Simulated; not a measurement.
## Co on the 1x1 (100) surface of rock-salt MgO (cut with top plane Mg + O), one in a 2x2 cell, started at the site 'top O'

Host crystal: rock-salt MgO, with a band gap (PBE, scalar-relativistic without spin-orbit coupling).

Method: PBE (plane waves to 420 eV, PAW).

Model: 33-atom slab, 6.4 Å thick at the start under the adsorbate (thin: gaps and levels are the slab's own), 3x3x1 mesh, Fermi-Dirac 0.01 eV, dipole correction, 16 atoms held, the rest relaxed; start symmetry kept, larger cells not searched; spin-polarised, ending in a low-spin state with about 1.0 μB a cell (other spin states at this site were not compared, and a high-spin one near 3 μB may lie lower, which would change the adsorption energy); orders that need a larger cell were not tried, no spin-orbit, no U, no dispersion correction. At the end it sits on top of one O, with 4 Mg much further off. In PBE this state lies 0.13 eV over the lowest of the starts that converged ('bridge Mg-O (span 2.1 Å)').

```
Item                                                                                                                      Value
--------------------------------------------------------------------------------------  ---------------------------------------
adsorption energy against an atom of hcp Co, ferromagnetic                                                              4.00 eV
change of the step from the bottom to the top vacuum level, against the clean slab                                      0.76 eV
energy released by relaxation                                                                                           0.17 eV
height of the binding atom over the mean of the host atoms within 0.3 Å of the top one                                  1.888 Å
magnetic moment of the cell                                                                                             1.00 μB
nearest host atoms of the binding atom                                                  O at 1.85 Å, Mg at 2.88 Å, Mg at 2.88 Å
largest move of a host atom                                                                                              0.06 Å
cost                                                                                     about 16 core-minutes (a rough figure)
```

A negative adsorption energy means that the adsorbate is more stable on the surface than in its reference.
